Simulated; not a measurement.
Rh with two functionals, strain tensor (xx, yy, zz, yz, xz, xy) = (−0.63, −1.70, +0.54, +0.52, +2.07, −0.55) %

The reference is Rh in the fcc (Cu type) structure (space group Fm-3m, No. 225; a = 3.8322 Å; relaxed with 0.1 eV smearing). Axes: x, y, z lie along the cube axes.

(Cell as relaxed with PBE.)

Levels (PAW, earlier PAW set): PBE (420 eV, scalar-relativistic without spin-orbit coupling); PBEsol (420 eV, scalar-relativistic without spin-orbit coupling).

Each level relaxes its own structure.

```csv
base,PBE,PBEsol
volume per atom,14.07 Å³,13.52 Å³
lattice parameter a,3.832 Å,3.782 Å
band gap,zero,zero
```

Now apply this change: strain tensor (xx, yy, zz, yz, xz, xy) = (−0.63, −1.70, +0.54, +0.52, +2.07, −0.55) %, atoms relaxed at fixed cell.

| quantity | PBE | PBEsol |
|---|---|---|
| stress (xx, yy, zz, yz, xz, xy; compression positive) | (6.0, 7.5, 3.1, -2.0, -7.6, 2.3) GPa | (6.9, 8.7, 3.6, -2.3, -8.7, 2.6) GPa |
| energy relative to the base (free energy F) | +22 meV/atom | +24 meV/atom |
| shortest interatomic distance | 2.653 Å | 2.618 Å |

PBE's energy relative to the base lies 2.3 meV/atom below PBEsol's; PBE's shortest interatomic distance lies 0.035 Å above PBEsol's (1.3 %). Neither level is exact; PBEsol is the comparison here, not a measurement.

Whether these cells are dynamically stable was not tested. All final runs are without spin polarisation.
